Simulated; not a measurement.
Perfect supercell of monoclinic HfO2. Computed with PBE, PAW (plane waves to 420 eV).

The input as run:

Input:
```yaml
crystal:
  lattice:
    - [5.16152428, 0.0, 0.001716]
    - [0.0, 5.21200878, 0.0]
    - [-0.90005468, 0.0, 5.27623693]
  atoms:
    - { symbol: Hf, position: [0.2756957, 0.0430472, 0.2083788] }
    - { symbol: Hf, position: [0.2756957, 0.4569528, 0.7083788] }
    - { symbol: Hf, position: [0.7243043, 0.5430472, 0.2916212] }
    - { symbol: Hf, position: [0.7243043, 0.9569528, 0.7916212] }
    - { symbol: O, position: [0.0671672, 0.1712527, 0.848514] }
    - { symbol: O, position: [0.0671672, 0.3287473, 0.348514] }
    - { symbol: O, position: [0.4490069, 0.7427817, 0.9765448] }
    - { symbol: O, position: [0.4490069, 0.7572183, 0.4765448] }
    - { symbol: O, position: [0.5509931, 0.2427817, 0.5234552] }
    - { symbol: O, position: [0.5509931, 0.2572183, 0.0234552] }
    - { symbol: O, position: [0.9328328, 0.6712527, 0.651486] }
    - { symbol: O, position: [0.9328328, 0.8287473, 0.151486] }
  supercell: [2, 2, 2]
basis:
  ecutwfc: 420
  ecutrho_ratio: 4
  xc_grid: 2
kpoints:
  mp_grid: { grid: [1, 1, 1] }
hamiltonian:
  xc: pbe
  dispersion: none
  pseudopotentials: { kind: paw }
scf:
  n_extra_bands: 48
  occupations: { method: fermi_dirac, width: 0.01 }
checkpoint:
  read: host.run
  write: host.mesh.run
  write_every: 1000
  write_wavefunctions: false
output:
  forces: true
  eigenvalues: true
  eigenstates:
    kpoints:
      - [0.0, 0.0, 0.0]
    e_range: [-5.0, 5.0]
    localisation: true
```

Output (later SCF tables left out, long numbers rounded):

```
WARN dft: RAYON_NUM_THREADS=12 ignored (pool sized by the plan → 12); use --threads N
Pseudopotentials: kind: paw
Pseudopotential: Hf, paw, valence charge 26
Pseudopotential: O, paw, valence charge 6
Functional definition: PBE
Crystal: 96 atoms, lattice volume = 1135.591 Å³
Basis set: ecut = 420 eV, 22165 PW (Γ), exchange–correlation on 144×144×144 points (8 copies of the dense FFT grid, shifted against one another)
Bands: 656, of which v1, the nominal top of the filled ones, is band 608 counted from 1 (607 counted from 0)
Symmetry: 32 space group operations
Space group: P21/c (ITA 14), of the structure as read, at distance tolerance 1.0e-4 Å
k-points: 1
Initial density: read from a saved state, or passed on in memory by an earlier SCF of this step, an earlier step, the calling program or the single point that …
Stability of the state it starts from, as read at its close in the unpolarized treatment …
Initial wavefunctions: pseudopotential atomic-orbital guess
Eigensolver: davidson (1 slots, one band per worker (no LLC map))
Functional: x = pbe(κ = 0.804, μ = 0.219515), c = pbe(β = 0.066725)
iter 1 solved again at ethr=3.19e-8 eV; its pass at ethr=3.10e-3 eV (dr2=3.87e-4 eV) is discarded
SCF iter   1: F=—  HF=-539573.476701 eV  |F-HF|=—  |Δ(HF+E_count)|=         —  Δρ=1.43e-6  dr2=1.71e-8  ethr=3.19e-8  ⟨swp⟩=4.0  Hψ=4429  notcnv=0
all-band conjugate gradients solve this SCF's bands
preconditioner: auto → Resta (q_TF=auto, 2.760 Å⁻¹)
SCF iter   2: F=—  HF=-539573.479223 eV  |F-HF|=—  |Δ(HF+E_count)|=   2.52e-3  Δρ=9.40e-7  dr2=1.07e-8  ethr=1.41e-12  ⟨swp⟩=8.0  Hψ=2999  notcnv=0
SCF iter   3: F=-539573.479223 eV  HF=-539573.479223 eV  |F-HF|=3.38e-9  |Δ(HF+E_count)|=   4.07e-9  Δρ=5.45e-7  dr2=4.79e-9  ethr=1.00e-12  ⟨swp⟩=2.0  Hψ=1841  notcnv=0
SCF 1 converged in 3 iterations: F = -539573.479223 eV  dr2 = 4.79e-9
NSCF: frozen V_eff on 1 k-points
SCF converged after 3 iterations
Stability not checked: this state was not tested for a lower state beside it, because too few of the mixer's solves of this state at the end of the SCF gave a …
Free energy (F): -539573.479223 eV
Harris-Foulkes:  -539573.479223 eV  (|F-HF|=3.38e-9)
Internal energy: -539573.479223 eV  (E = F + TS)
E sigma→0 (E₀):  -539573.479223 eV
Fermi energy:    15.710324 eV
--- Per-component energies (eV) ---
  E_band       = -529.180783
  E_kinetic    = 24669.523885
  E_local      = -199154.022759  (includes V_loc(G=0)·N_el)
  E_nonlocal   = -36707.336769
  E_hartree    = 90938.218408
  E_xc         = -14318.702380
  E_vxc        = -14539.195997  (∫ρ·V_xc dr)
  E_paw        = -231782.657096  (= ΣΔE_a)
  E_vpaw       = 43325.263271  (= ΣTr[D̂ρ^β])
  E_aug_tail   = 0.158947  (compensation charges beyond the density's cutoff)
  E_ewald      = -173218.661458
  E_smearing   = -0.000000  (= −TS)
  E_closure    = -0.000000  (closes the sum)
  Σ components = -539573.479223   (vs F -539573.479223, Δ=0.00e0)
  [band-id]    e_kinetic+e_local+e_nonlocal+2·e_hartree+e_vxc+e_vpaw+e_augmentation_tail = -529.172606   (vs E_band -529.180783, Δ=8.18e-3)
--- Forces (eV/Å), atoms counted from 1 ---
  atom   1  Hf     0.00272053     0.00080892    -0.00013662
  atom   2  Hf     0.00272053    -0.00080892    -0.00013662
  atom   3  Hf    -0.00272053     0.00080892     0.00013662
  atom   4  Hf    -0.00272053    -0.00080892     0.00013662
  atom   5  O      0.00267722     0.00037186     0.00079742
  atom   6  O      0.00267722    -0.00037186     0.00079742
  atom   7  O      0.00086596    -0.00000856    -0.00209866
  atom   8  O      0.00086596     0.00000856    -0.00209866
  atom   9  O     -0.00086596    -0.00000856     0.00209866
  atom  10  O     -0.00086596     0.00000856     0.00209866
  atom  11  O     -0.00267722     0.00037186    -0.00079742
  atom  12  O     -0.00267722    -0.00037186    -0.00079742
  atom  13  Hf     0.00272053     0.00080892    -0.00013662
  atom  14  Hf     0.00272053    -0.00080892    -0.00013662
  atom  15  Hf    -0.00272053     0.00080892     0.00013662
  atom  16  Hf    -0.00272053    -0.00080892     0.00013662
  atom  17  O      0.00267722     0.00037186     0.00079742
  atom  18  O      0.00267722    -0.00037186     0.00079742
  atom  19  O      0.00086596    -0.00000856    -0.00209866
  atom  20  O      0.00086596     0.00000856    -0.00209866
  atom  21  O     -0.00086596    -0.00000856     0.00209866
  atom  22  O     -0.00086596     0.00000856     0.00209866
  atom  23  O     -0.00267722     0.00037186    -0.00079742
  atom  24  O     -0.00267722    -0.00037186    -0.00079742
  atom  25  Hf     0.00272053     0.00080892    -0.00013662
  atom  26  Hf     0.00272053    -0.00080892    -0.00013662
  atom  27  Hf    -0.00272053     0.00080892     0.00013662
  atom  28  Hf    -0.00272053    -0.00080892     0.00013662
  atom  29  O      0.00267722     0.00037186     0.00079742
  atom  30  O      0.00267722    -0.00037186     0.00079742
  atom  31  O      0.00086596    -0.00000856    -0.00209866
  atom  32  O      0.00086596     0.00000856    -0.00209866
  atom  33  O     -0.00086596    -0.00000856     0.00209866
  atom  34  O     -0.00086596     0.00000856     0.00209866
  atom  35  O     -0.00267722     0.00037186    -0.00079742
  atom  36  O     -0.00267722    -0.00037186    -0.00079742
  atom  37  Hf     0.00272053     0.00080892    -0.00013662
  atom  38  Hf     0.00272053    -0.00080892    -0.00013662
  atom  39  Hf    -0.00272053     0.00080892     0.00013662
  atom  40  Hf    -0.00272053    -0.00080892     0.00013662
  atom  41  O      0.00267722     0.00037186     0.00079742
  atom  42  O      0.00267722    -0.00037186     0.00079742
  atom  43  O      0.00086596    -0.00000856    -0.00209866
  atom  44  O      0.00086596     0.00000856    -0.00209866
  atom  45  O     -0.00086596    -0.00000856     0.00209866
  atom  46  O     -0.00086596     0.00000856     0.00209866
  atom  47  O     -0.00267722     0.00037186    -0.00079742
  atom  48  O     -0.00267722    -0.00037186    -0.00079742
  atom  49  Hf     0.00272053     0.00080892    -0.00013662
  atom  50  Hf     0.00272053    -0.00080892    -0.00013662
  atom  51  Hf    -0.00272053     0.00080892     0.00013662
  atom  52  Hf    -0.00272053    -0.00080892     0.00013662
  atom  53  O      0.00267722     0.00037186     0.00079742
  atom  54  O      0.00267722    -0.00037186     0.00079742
  atom  55  O      0.00086596    -0.00000856    -0.00209866
  atom  56  O      0.00086596     0.00000856    -0.00209866
  atom  57  O     -0.00086596    -0.00000856     0.00209866
  atom  58  O     -0.00086596     0.00000856     0.00209866
  atom  59  O     -0.00267722     0.00037186    -0.00079742
  atom  60  O     -0.00267722    -0.00037186    -0.00079742
  atom  61  Hf     0.00272053     0.00080892    -0.00013662
  atom  62  Hf     0.00272053    -0.00080892    -0.00013662
  atom  63  Hf    -0.00272053     0.00080892     0.00013662
  atom  64  Hf    -0.00272053    -0.00080892     0.00013662
  atom  65  O      0.00267722     0.00037186     0.00079742
  atom  66  O      0.00267722    -0.00037186     0.00079742
  atom  67  O      0.00086596    -0.00000856    -0.00209866
  atom  68  O      0.00086596     0.00000856    -0.00209866
  atom  69  O     -0.00086596    -0.00000856     0.00209866
  atom  70  O     -0.00086596     0.00000856     0.00209866
  atom  71  O     -0.00267722     0.00037186    -0.00079742
  atom  72  O     -0.00267722    -0.00037186    -0.00079742
  atom  73  Hf     0.00272053     0.00080892    -0.00013662
  atom  74  Hf     0.00272053    -0.00080892    -0.00013662
  atom  75  Hf    -0.00272053     0.00080892     0.00013662
  atom  76  Hf    -0.00272053    -0.00080892     0.00013662
  atom  77  O      0.00267722     0.00037186     0.00079742
  atom  78  O      0.00267722    -0.00037186     0.00079742
  atom  79  O      0.00086596    -0.00000856    -0.00209866
  atom  80  O      0.00086596     0.00000856    -0.00209866
  atom  81  O     -0.00086596    -0.00000856     0.00209866
  atom  82  O     -0.00086596     0.00000856     0.00209866
  atom  83  O     -0.00267722     0.00037186    -0.00079742
  atom  84  O     -0.00267722    -0.00037186    -0.00079742
  atom  85  Hf     0.00272053     0.00080892    -0.00013662
  atom  86  Hf     0.00272053    -0.00080892    -0.00013662
  atom  87  Hf    -0.00272053     0.00080892     0.00013662
  atom  88  Hf    -0.00272053    -0.00080892     0.00013662
  atom  89  O      0.00267722     0.00037186     0.00079742
  atom  90  O      0.00267722    -0.00037186     0.00079742
  atom  91  O      0.00086596    -0.00000856    -0.00209866
  atom  92  O      0.00086596     0.00000856    -0.00209866
  atom  93  O     -0.00086596    -0.00000856     0.00209866
  atom  94  O     -0.00086596     0.00000856     0.00209866
  atom  95  O     -0.00267722     0.00037186    -0.00079742
  atom  96  O     -0.00267722    -0.00037186    -0.00079742
  max |Σ_I F_I| component: 1.73e-18 eV/Å
--- Band table (eV) ---
  k-point 0: bands = [bands 597 to 618 of 656] ["13.1399", "13.1640", "13.1640", "13.1936", "13.1956", "13.1956", "13.2253", "13.2571", "13.2571", "13.4863", "13.6054", "13.6901", "17.7306", "18.0226", "18.0226", "18.1727", "18.1727", "18.2205", "18.3714", "18.3714", "18.3994", "18.3994"]
```
